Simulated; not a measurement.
Input and output of a self-consistent single point for a (001) slab of Al3Sc (cut from a parent of space group no. 221; 12 atoms in the cell).

Method of the run: PBE, PAW files (plane waves).

```yaml
crystal:
  lattice:
    - [4.10000, 0.00000, 0.00000]
    - [0.00000, 4.10000, 0.00000]
    - [0.00000, 0.00000, 22.25000]
  atoms:
    - { symbol: Sc, position: [0.01027, 0.00698, 0.36122] }
    - { symbol: Sc, position: [0.00535, 0.00707, 0.54807] }
    - { symbol: Sc, position: [0.00052, 0.00064, 0.73025] }
    - { symbol: Al, position: [0.00490, 0.50034, 0.26859] }
    - { symbol: Al, position: [0.50149, 0.99898, 0.26832] }
    - { symbol: Al, position: [0.49952, 0.50125, 0.36230] }
    - { symbol: Al, position: [0.99006, 0.49154, 0.45418] }
    - { symbol: Al, position: [0.49787, 0.99866, 0.45353] }
    - { symbol: Al, position: [0.50245, 0.49948, 0.54658] }
    - { symbol: Al, position: [0.98984, 0.49778, 0.63770] }
    - { symbol: Al, position: [0.50077, 0.00045, 0.63773] }
    - { symbol: Al, position: [0.49696, 0.49683, 0.73154] }
```

Reference input (self-consistent single point, DFT, PBE, plane waves, PAW files): basis.ecutwfc = 420 eV; kpoints.mp_grid.grid = 6 6 1; hamiltonian.xc = pbe; hamiltonian.pseudopotentials = {kind: paw} (the program's default PAW files); scf.occupations.method = cold; scf.occupations.width = 0.136 eV; efield.axis = 3; efield.dipole_correction = true. This run's input differs from it in these lines:

Input:
```diff
@@ -29,3 +29,3 @@
 scf:
-  occupations: { method: cold, width: 0.136 }
+  occupations: { method: cold, width: 0.3 }
 output:
```

Output, abridged:

```
SCF iter   1: F=—  HF=-11250.236555 eV  |F-HF|=—  |Δ(HF+E_count)|=         —  Δρ=2.47e-2  dr2=2.99e1  ethr=3.10e-3  p=0.000 e·Å  D=3.86e-6 V/Å  ΔV_dip=-0.00 eV  dr2_dipole=1.07e-2  V_vac-E_F(+/−)=7.10/7.11 eV  ⟨swp⟩=8.3  Hψ=4425  notcnv=0
all-band conjugate gradients solve this SCF's bands
efield: sawtooth ramp at fractional position 0.9499 (placed from the atoms, in the widest stretch of the axis that holds none …
   [... lines left out ...]
WARN: efield: at this solve's end the planar-averaged density reaches 1.75e-4 e/Å³ inside the ramp window [0.9050, 0.0949] (bound 1e-5 e/Å³) …
SCF 1 converged in 9 iterations: F = -11247.469286 eV  dr2 = 3.85e-8
Stability not checked (fill_not_monotonic)
Free energy (F): -11247.469286 eV
Internal energy: -11247.485144 eV  (E = F + TS)
E sigma→0 (E₀):  -11247.474572 eV
Entropy (-TS):   0.015858 eV (1.321 meV/atom)
Fermi energy:    3.264797 eV
Dipole field:    D = 0.024819 V/Å  (p = 0.051300 e·Å, saw-weighted, corrected)
Work function:   Φ+ = withheld (plateau slope 1.7e-2 eV/Å)   Φ− = 4.3158 eV
Levels:          The Fermi level and band energies are counted from a zero that moves with the ramp; work functions are not
   [... lines left out ...]
  atom   6  Al     0.18228394     0.08425482    -0.19891954
  atom   7  Al     0.20524210     0.30142837     0.03321405
  atom   8  Al     0.10737970    -0.00504277     0.14033789
  atom   9  Al    -0.04699213     0.12842120    -0.09801209
  atom  10  Al     0.20675789     0.13098195     0.45971734
  atom  11  Al    -0.04004286    -0.01669928     0.44378730
  atom  12  Al     0.04558881     0.08448225    -0.37311228
```

The run converged in 9 iterations. Against the reference run the free energy falls by 1.2 meV/atom and the largest force goes from 0.660 to 0.645 eV/Å.

The starting cell has typed, rounded lattice constants, without a prior relaxation at this level. The slab is cut from that crystal, and its faces are unrelaxed. Its atoms were displaced at random.
